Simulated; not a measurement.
# Point defect Cr on the Al site (Cr_Al) in metastable zinc-blende AlN

Calculation: PBE, PAW (plane waves to 420 eV). A 2×2×2 supercell of 64 sites was used; the energies come from a 2×2×2 shifted sampling of its zone. Site at the start: the Al site. Energies of charged states are corrected for periodic images (point charge plus alignment at distant sites). Dielectric constants: PBE linear response of the host. Host gap at this level: 3.31 eV. These values are not converged in cell size to better than tenths of an eV. Levels are measured in PBE's own, too narrow, gap. Spin–orbit coupling is left out, and no Hubbard U is applied to the open shells. Each state is the lowest found from its start.

| charge | moment (μB) | largest move off a lattice site (Å) | image correction with alignment (eV) | above the lowest spin state (eV) |
|---|---|---|---|---|
| +1 | 2.0 | 0.03 | 0.38 | 0.00 |
| +1† | not spin-polarised | 0.03 | 0.38 | 1.04 |
| 0 | 3.0 | 0.07 | 0.00 | 0.00 |
| 0 | 3.0 | 0.07 | 0.00 | 0.00 |
| −1 | 4.0 | 0.13 | 0.08 | 0.00 |
| −1* | not spin-polarised | 0.07 | – | 1.75 |

* A higher spin state with a level filled in part. It isn't settled, and no transition level is taken from it.

† A higher spin state that isn't settled.

Starting moments that weren't kept: charge 0 began with 1 μB and ended with 3.0.

Transition levels above the valence-band maximum: ε(+1/0) = 2.36 eV; ε(0/−1) = 2.98 eV. On the lower envelope of the bound states, inside the gap: (+1/0) at 2.36 eV; (0/−1) at 2.98 eV.
